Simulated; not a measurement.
Base system: KNbO$_{3}$ in the cubic perovskite structure (space group Pm-3m, No. 221; a = 3.9963 Å). Axes: x, y, z lie along the cube axes.

Level of theory: r2SCAN (plane waves to 500 eV, PAW, scalar-relativistic without spin-orbit coupling), earlier PAW set.

Now apply this change: every lattice vector is stretched by 1.50 %, atoms relaxed at fixed cell.

Task: Predict the stress tensor and what it implies for the stiffness.

Result: Stress of the strained cell less that of the base (GPa, compression positive):
```
  -7.89    0.00    0.00
   0.00   -7.89    0.00
   0.00    0.00   -7.89
```

Then B = −ΔP/(ΔV/V₀) with ΔV/V₀ = 0.0457 gives secant stiffness values (nonlinear terms included at this strain): B ≈ 173 GPa.

As a check, the harmonic strain energy −½ V₀ Δσ:ε is 14 meV/atom; the computed energy rise is 15 meV/atom.

Stability against distortions was not tested. Many cubic perovskites are stable only at high temperature; tilts and polar distortions were not tested. This is not the structure that KNbO3 has at room temperature and ambient pressure.

The program is a quantum-chemistry and plane-wave code.
